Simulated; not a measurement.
The reference is ZnS in the zinc blende structure (space group F-43m, No. 216; a = 5.357 Å). Axes: x, y, z lie along the cube axes.

The values are results of PBEsol (PAW, no spin-orbit coupling), not measurements.

Strains are applied to the cell and any free atomic positions relax; under biaxial strain the out-of-plane vector relaxes too.

One change was made to it. Results:

The band gap falls by 0.25 eV, from 2.09 eV to 1.84 eV; the electron mass becomes 0.17 mₑ out of plane, 0.16 mₑ in plane (at Γ) (base: 0.17 mₑ (at Γ)); the valence-band top at Γ (three highest levels, from the VBM) becomes 0.00, -0.16, -0.16 eV (base: 0.00, 0.00, 0.00 eV).

**Question.** Which change produced these results?
(A) biaxial strain +0.83 %, plane normal [111], relaxed out of plane
(B) biaxial strain +1.25 %, plane normal [111], relaxed out of plane
(C) biaxial strain +2.08 %, plane normal [111], relaxed out of plane

**Answer.** C, biaxial strain +2.08 %, plane normal [111], relaxed out of plane. For comparison, the band gap in the other runs: biaxial strain +0.83 %, plane normal [111], relaxed out of plane gives 1.99 eV; biaxial strain +1.25 %, plane normal [111], relaxed out of plane gives 1.94 eV.

Effective masses come from finite differences of ±0.01 Å⁻¹. No phonon test of stability was made.
